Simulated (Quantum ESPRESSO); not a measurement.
## Quantum ESPRESSO run on Mg4CuO5 (Immm, 10 atoms in the cell): self-consistent single point

Level of theory: PBEsol, SSSP 1.1.2 efficiency (PBE) pseudopotentials (plane waves; Quantum ESPRESSO 7.5).

The input file:

```fortran
&CONTROL
   calculation = 'scf',
   prefix = 'run',
   outdir = './out',
   pseudo_dir = './',
   tprnfor = .true.,
   tstress = .true.,
/
&SYSTEM
   ibrav = 0,
   nat = 10,
   ntyp = 3,
   ecutwfc = 55,
   ecutrho = 440,
   occupations = 'smearing',
   smearing = 'cold',
   degauss = 0.0036749,
   nspin = 2,
   starting_magnetization(2) = 0.053,
   input_dft = 'pbesol',
/
&ELECTRONS
   conv_thr = 1e-10,
   mixing_beta = 0.4,
/
ATOMIC_SPECIES
Mg    24.3050  Mg.pbe-n-kjpaw_psl.0.3.0.UPF
Cu    63.5460  Cu_pbe_v1.2.uspp.F.UPF
O     15.9990  O.pbe-n-kjpaw_psl.0.1.UPF
CELL_PARAMETERS {angstrom}
  -1.5271280000     2.1533900000     7.6170710000
   1.5271280000    -2.1533900000     7.6170710000
   1.5271280000     2.1533900000    -7.6170710000
ATOMIC_POSITIONS {angstrom}
Mg    0.0000000000    0.0000000000    9.1263174479
Mg    0.0000000000    0.0000000000    6.1078245521
Mg    0.0000000000    0.0000000000    3.0504845941
Mg    0.0000000000    0.0000000000   12.1836574059
Cu    0.0000000000    0.0000000000    0.0000000000
O     0.0000000000    2.1533900000    6.0613604190
O     1.5271280000    0.0000000000    1.5557105810
O     0.0000000000    2.1533900000    3.0450003030
O     1.5271280000    0.0000000000    4.5720706970
O     0.0000000000    2.1533900000    0.0000000000
K_POINTS {automatic}
7 7 7  0 0 0
```

Output, abridged:

```
     file Mg.pbe-n-kjpaw_psl.0.3.0.UPF: wavefunction(s)  3S renormalized
     file O.pbe-n-kjpaw_psl.0.1.UPF: wavefunction(s)  2P renormalized

     Message from routine setup:
     using ibrav=0 with symmetry is DISCOURAGED, use correct ibrav instead
     G-vector sticks info
     --------------------
     sticks:   dense  smooth     PW     G-vecs:    dense   smooth      PW
     Sum        5033    2497    811               105393    37189    6783

     bravais-lattice index     =            0
     lattice parameter (alat)  =      15.2342  a.u.
     unit-cell volume          =     676.1495 (a.u.)^3
     number of atoms/cell      =           10
     number of atomic types    =            3
     number of electrons       =        57.00
     number of Kohn-Sham states=           35
     kinetic-energy cutoff     =      55.0000  Ry
     charge density cutoff     =     440.0000  Ry
     scf convergence threshold =      1.0E-10
     mixing beta               =       0.4000
     number of iterations used =            8  plain     mixing
     Exchange-correlation= PBESOL
                           (   1   4  10   8   0   0   0)

     crystal axes: (cart. coord. in units of alat)
               a(1) = (  -0.189433   0.267118   0.944861 )
               a(2) = (   0.189433  -0.267118   0.944861 )
               a(3) = (   0.189433   0.267118  -0.944861 )

     reciprocal axes: (cart. coord. in units 2 pi/alat)
               b(1) = (  0.000000  1.871833  0.529178 )
               b(2) = (  2.639456  0.000000  0.529178 )
               b(3) = (  2.639456  1.871833  0.000000 )

     ./Mg.pbe-n-kjpaw_psl.0.3.0.UPF
     Pseudo is Projector augmented-wave + core cor, Zval =  2.0
     Shape of augmentation charge: PSQ
     Using radial grid of 1129 points,  4 beta functions with:
     Q(r) pseudized with 0 coefficients

     ./Cu_pbe_v1.2.uspp.F.UPF
     Pseudo is Ultrasoft + core correction, Zval = 19.0
     Using radial grid of  867 points,  6 beta functions with:
     Q(r) pseudized with  8 coefficients,  rinner =    1.150   1.150   1.150
                                                       1.150   1.150

     ./O.pbe-n-kjpaw_psl.0.1.UPF
     Pseudo is Projector augmented-wave + core cor, Zval =  6.0
     Shape of augmentation charge: BESSEL
     Using radial grid of 1095 points,  4 beta functions with:
     Q(r) pseudized with 0 coefficients

     atomic species   valence    mass     pseudopotential
     Mg                2.00    24.30500     Mg( 1.00)
     Cu               19.00    63.54600     Cu( 1.00)
     O                 6.00    15.99900     O ( 1.00)

     Starting magnetic structure
     atomic species   magnetization
     Mg              0.000
     Cu              0.053
     O               0.000

      8 Sym. Ops., with inversion, found

   Cartesian axes

     site n.     atom                  positions (alat units)
         1        Mg     tau(   1) = (   0.0000000   0.0000000   1.1320763  )
         2        Mg     tau(   2) = (   0.0000000   0.0000000   0.7576466  )
         3        Mg     tau(   3) = (   0.0000000   0.0000000   0.3783981  )
         4        Mg     tau(   4) = (   0.0000000   0.0000000   1.5113248  )
         5        Cu     tau(   5) = (   0.0000000   0.0000000   0.0000000  )
         6        O      tau(   6) = (   0.0000000   0.2671178   0.7518830  )
         7        O      tau(   7) = (   0.1894330   0.0000000   0.1929785  )
         8        O      tau(   8) = (   0.0000000   0.2671178   0.3777178  )
         9        O      tau(   9) = (   0.1894330   0.0000000   0.5671437  )
        10        O      tau(  10) = (   0.0000000   0.2671178   0.0000000  )

     number of k points=    64  Marzari-Vanderbilt smearing, width (Ry)=  0.0037
                       cart. coord. in units 2pi/alat
        k(    1) = (   0.0000000   0.0000000   0.0000000), wk =   0.0029155
        k(    2) = (   0.3770651   0.2674048   0.0000000), wk =   0.0116618
        k(    3) = (   0.7541303   0.5348095   0.0000000), wk =   0.0116618
   [... 61 lines left out ...]

     Dense  grid:   105393 G-vectors     FFT dimensions: ( 108, 108, 108)

     Smooth grid:    37189 G-vectors     FFT dimensions: (  72,  72,  72)

     Initial potential from superposition of free atoms

     starting charge      55.9963, renormalised to      57.0000

     Self-consistent Calculation

     iteration #  1     ecut=    55.00 Ry     beta= 0.40
     Davidson diagonalization with overlap
     ethr =  1.00E-02,  avg # of iterations =  3.4

     total energy              =    -740.21283312 Ry
     estimated scf accuracy    <       2.40415353 Ry

     total magnetization       =     0.03 Bohr mag/cell
     absolute magnetization    =     0.12 Bohr mag/cell

     iteration #  2     ecut=    55.00 Ry     beta= 0.40
     Davidson diagonalization with overlap
     ethr =  4.22E-03,  avg # of iterations =  4.7

     total energy              =    -739.12657291 Ry
     estimated scf accuracy    <      15.58172358 Ry

     total magnetization       =     1.46 Bohr mag/cell
     absolute magnetization    =     1.52 Bohr mag/cell

     iteration #  3     ecut=    55.00 Ry     beta= 0.40
     Davidson diagonalization with overlap
     ethr =  4.22E-03,  avg # of iterations =  3.3

     total energy              =    -741.18675763 Ry
     estimated scf accuracy    <       0.44641084 Ry

     total magnetization       =     0.26 Bohr mag/cell
     absolute magnetization    =     0.28 Bohr mag/cell

   [... 12 blocks of this kind left out ...]

     iteration # 16     ecut=    55.00 Ry     beta= 0.40
     Davidson diagonalization with overlap
     ethr =  7.53E-13,  avg # of iterations =  5.7

     total energy              =    -741.23207210 Ry
     estimated scf accuracy    <          1.5E-10 Ry

     total magnetization       =     0.43 Bohr mag/cell
     absolute magnetization    =     0.47 Bohr mag/cell

     iteration # 17     ecut=    55.00 Ry     beta= 0.40
     Davidson diagonalization with overlap
     ethr =  2.63E-13,  avg # of iterations =  3.3

     Magnetic moment per site  (integrated on atomic sphere of radius R)
     atom   1 (R=0.109)  charge=  0.2608  magn= -0.0003
     atom   2 (R=0.109)  charge=  0.2608  magn= -0.0003
     atom   3 (R=0.109)  charge=  0.2681  magn=  0.0008
     atom   4 (R=0.109)  charge=  0.2681  magn=  0.0008
     atom   5 (R=0.110)  charge= 16.8526  magn=  0.2705
     atom   6 (R=0.109)  charge=  5.7656  magn=  0.0748
     atom   7 (R=0.109)  charge=  5.7656  magn=  0.0748
     atom   8 (R=0.109)  charge=  5.8190  magn=  0.0029
     atom   9 (R=0.109)  charge=  5.8190  magn=  0.0029
     atom  10 (R=0.109)  charge=  5.7652  magn=  0.0023

     End of self-consistent calculation

     Number of k-points >= 100: set verbosity='high' to print the bands.

     the Fermi energy is     7.2662 ev

!    total energy              =    -741.23207210 Ry
     estimated scf accuracy    <          6.4E-12 Ry
     smearing contrib. (-TS)   =       0.00016932 Ry
     internal energy E=F+TS    =    -741.23224143 Ry

     The total energy is F=E-TS. E is the sum of the following terms:
     one-electron contribution =    -519.20268560 Ry
     hartree contribution      =     292.05397560 Ry
     xc contribution           =     -82.11744969 Ry
     ewald contribution        =    -264.60602367 Ry
     one-center paw contrib.   =    -167.36005807 Ry

     total magnetization       =     0.43 Bohr mag/cell
     absolute magnetization    =     0.47 Bohr mag/cell

     convergence has been achieved in  17 iterations

     Forces acting on atoms (cartesian axes, Ry/au):

     atom    1 type  1   force =     0.00000000   -0.00000000   -0.00046009
     atom    2 type  1   force =     0.00000000   -0.00000000    0.00046009
     atom    3 type  1   force =     0.00000000    0.00000000    0.00189086
     atom    4 type  1   force =     0.00000000    0.00000000   -0.00189086
     atom    5 type  2   force =    -0.00000000   -0.00000000    0.00000000
     atom    6 type  3   force =     0.00000000    0.00000000    0.00423365
     atom    7 type  3   force =     0.00000000    0.00000000   -0.00423365
     atom    8 type  3   force =     0.00000000    0.00000000   -0.00118038
     atom    9 type  3   force =     0.00000000    0.00000000    0.00118038
     atom   10 type  3   force =    -0.00000000   -0.00000000   -0.00000000

     Total force =     0.006798     Total SCF correction =     0.000004

          total   stress  (Ry/bohr**3)                   (kbar)     P=     -102.85
  -0.00067380   0.00000000   0.00000000          -99.12        0.00        0.00
   0.00000000  -0.00074801   0.00000000            0.00     -110.04        0.00
   0.00000000   0.00000000  -0.00067564            0.00        0.00      -99.39

   JOB DONE.
```

The run converged in 17 iterations.

The starting cell comes from a database of computed structures (which also holds hypothetical and non-ambient phases and stackings), without a prior relaxation at this level. Its lattice was rescaled by a random factor within 2.5 % of one. The magnetic order is the one reached from the typed start; others were not searched systematically. With a pressure of about -10 GPa the cell is away from its equilibrium volume at this level.

Cost on one core of a shared machine: roughly 30 min.
